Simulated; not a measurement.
Starting structure for the (100) surface of silicon, 1 pair of surface atoms bonded, Ge on all atoms bonded under the surface atoms, no caps (bottom of the slab: built like the top, H on every dangling bond, free).

```
CELL_PARAMETERS angstrom
      7.73575     0.00000     0.00000
      0.00000     3.86787     0.00000
      0.00000     0.00000    30.50000
ATOMIC_POSITIONS crystal
  Si 0.35077 0.00000 0.31664
  Si 0.64923 0.00000 0.31664
  Si 0.25000 0.50000 0.36147
  Si 0.75000 0.50000 0.36147
  Si 0.50000 0.50000 0.40631
  Si 0.00000 0.50000 0.40631
  Si 0.50000 0.00000 0.45115
  Si 0.00000 0.00000 0.45115
  Si 0.75000 0.00000 0.49598
  Si 0.25000 0.00000 0.49598
  Si 0.75000 0.50000 0.54082
  Si 0.25000 0.50000 0.54082
  Si 0.00000 0.50000 0.58565
  Si 0.50000 0.50000 0.58565
  Si 0.00000 0.00000 0.63049
  Si 0.50000 0.00000 0.63049
  Ge 0.25000 0.00000 0.67533
  Ge 0.75000 0.00000 0.67533
  Si 0.35077 0.50000 0.73000
  Si 0.64923 0.50000 0.71033
  H  0.29793 0.00000 0.27000
  H  0.70207 0.00000 0.27000
```

The numbers are results of PBE (plane waves to 420 eV, PAW), not measurements.

Slab: 22 atoms, 14.0 Å thick at the start with caps and adatoms; k 4x7x1, smearing 0.025 eV, dipole-corrected; 4 atoms held, the rest relaxed; start symmetry kept, larger cells not searched; no spin, no spin-orbit, no U. Held atoms (counted from 1): 9, 10, 11, 12.

Task: Which atoms move most when this structure relaxes, how far, and what energy is gained?

Result: the energy falls by 1.11 eV. In PBE it lies 0.26 eV a 1x1 cell over the lowest computed structure of the same composition (1 pair of surface atoms bonded, Ge on all surface atoms, no caps). Moves over a fifth of the largest (Å, atoms counted from 1):

```json
[
 {"atom": "Si20", "Δx": "-0.48", "Δy": "0.00", "Δz": "-0.27"},
 {"atom": "Si19", "Δx": "-0.34", "Δy": "0.00", "Δz": "-0.04"},
 {"atom": "H21", "Δx": "-0.17", "Δy": "0.00", "Δz": "0.16"},
 {"atom": "H22", "Δx": "0.18", "Δy": "0.00", "Δz": "0.16"},
 {"atom": "Ge17", "Δx": "0.07", "Δy": "0.00", "Δz": "0.14"},
 {"atom": "Si1", "Δx": "-0.05", "Δy": "0.00", "Δz": "0.14"},
 {"atom": "Si2", "Δx": "0.05", "Δy": "0.00", "Δz": "0.14"},
 {"atom": "Si16", "Δx": "-0.07", "Δy": "0.00", "Δz": "-0.10"},
 {"atom": "Ge18", "Δx": "-0.06", "Δy": "0.00", "Δz": "0.11"},
 {"atom": "Si5", "Δx": "0.00", "Δy": "0.00", "Δz": "0.11"},
 {"atom": "Si6", "Δx": "0.00", "Δy": "0.00", "Δz": "-0.11"}
]
```

Path of the relaxation:

```json
[
 {"step": "1", "E − E_final (eV)": "1.112", "largest force component (eV/Å)": "1.590"},
 {"step": "2", "E − E_final (eV)": "0.226", "largest force component (eV/Å)": "0.847"},
 {"step": "3", "E − E_final (eV)": "0.041", "largest force component (eV/Å)": "0.279"},
 {"step": "4", "E − E_final (eV)": "0.005", "largest force component (eV/Å)": "0.127"},
 {"step": "5", "E − E_final (eV)": "0.000", "largest force component (eV/Å)": "0.033"},
 {"step": "6", "E − E_final (eV)": "0.000", "largest force component (eV/Å)": "0.009"}
]
```
